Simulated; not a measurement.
Start from AlRu in the CsCl type structure (space group Pm-3m, No. 221; a = 2.955 Å; relaxed with 0.1 eV smearing).

Structures relaxed with Kohn–Sham DFT with the LDA functional, run with PAW and 420 eV plane waves, no SOC.

Base:

Simulated powder pattern, Cu Kα, λ = 1.54184 Å (kinematic, ideal powder, no thermal factors, no anomalous dispersion; the 14 strongest lines at most, above 2 %, up to 2θ = 90°):

| 2θ (°) | I/Imax (%) | hkl |
|---|---|---|
| 30.25 | 47 | (100) |
| 43.31 | 100 | (110) |
| 53.74 | 12 | (111) |
| 62.91 | 16 | (200) |
| 71.39 | 15 | (210) |
| 79.46 | 32 | (211) |

One thing is altered: an isotropic linear strain of −2.50 %; the atoms relax in the strained cell.

After the change:

Simulated powder pattern, Cu Kα, λ = 1.54184 Å (kinematic, ideal powder, no thermal factors, no anomalous dispersion; the 14 strongest lines at most, above 2 %, up to 2θ = 90°):

```tsv
2θ (°)	I/Imax (%)	hkl
31.05	48	(100)
44.48	100	(110)
55.23	12	(111)
64.72	16	(200)
73.51	15	(210)
81.92	32	(211)
```

The indices refer to the base's conventional cell; one index is shown for lines that coincide.

No phonon test of stability was made. All final runs are without spin polarisation.
